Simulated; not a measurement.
Troubleshooting the program: a failed run on a (101) slab of NiSb (cut from a parent of space group no. 194; 8 atoms in the cell). The aim is a self-consistent single point with DFT, PBE, plane waves, default PAW files.

This input was run:

Input:
```yaml
crystal:
  lattice:
    - [3.838502, 0.000000, 0.000000]
    - [-1.919251, 6.002126, 0.000000]
    - [0.000000, 0.000000, 17.431000]
 atoms:
    - { symbol: Ni, position: [0.559851, 0.661369, 0.425495] }
    - { symbol: Ni, position: [0.386537, 0.314741, 0.344214] }
    - { symbol: Ni, position: [0.906480, 0.354627, 0.588056] }
    - { symbol: Ni, position: [0.733166, 0.007998, 0.506775] }
    - { symbol: Sb, position: [0.748756, 0.039179, 0.357759] }
    - { symbol: Sb, position: [0.370947, 0.283560, 0.493230] }
    - { symbol: Sb, position: [0.095385, 0.732436, 0.520320] }
    - { symbol: Sb, position: [0.717575, 0.976817, 0.655786] }
basis:
  ecutwfc: 30.9 Ry
kpoints:
  mp_grid:
    grid: [7, 7, 1]
hamiltonian:
  xc: pbe
  pseudopotentials:
    kind: paw
scf:
  occupations:
    method: gaussian
    width: 0.01 Ry
output:
  forces: true
  eigenvalues: true
  stress: true
```

Output (repeated stretches shortened):

```
Error: YAML parse error: error: line 2 column 3: crystal: missing field `atoms` (a structure is typed as `lattice` and `atoms`, a molecule's as `atoms` in Å alone, or read from a run's directory, `checkpoint`)
 --> <input>:2:3
  |
1 | crystal:
2 |   lattice:
  |   ^ crystal: missing field `atoms` (a structure is typed as `lattice` and `atoms`, a molecule's as `atoms` in Å alone, or read from a run's directory, `checkpoint`)
3 |     - [3.838502, 0.000000, 0.000000]
4 |     - [-1.919251, 6.002126, 0.000000]
  |
```

### Question
From the messages shown, name the fault and mend the input.

### Answer
The fault is broken indentation. In YAML the indentation decides which section a key belongs to. To fix it, restore the indentation. The program stopped before any SCF iteration.

An input that runs soundly differs in these lines (not the only fix; some lines may just follow from the change or write a value another way):
```diff
- atoms:
+  atoms:
```

With that input, the run converged in 11 iterations: free energy E − TS (on the zero of these files) -49294.4758 eV; Fermi level (on the code's own zero) 2.19 eV; pressure averaged over the cell with its vacuum -0.39 GPa; largest force (vector length) 0.742 eV/Å (DFT, PBE, plane waves, default PAW files).

On the sound input: the starting cell comes from a database of computed structures (which also holds hypothetical and non-ambient phases and stackings), without a prior relaxation at this level. The slab is cut from that crystal, and its faces are unrelaxed. Its lattice was rescaled in the plane by a random factor within 2.5 % of one. Spin polarisation is off. The two faces of this cut differ, and no dipole correction was used.
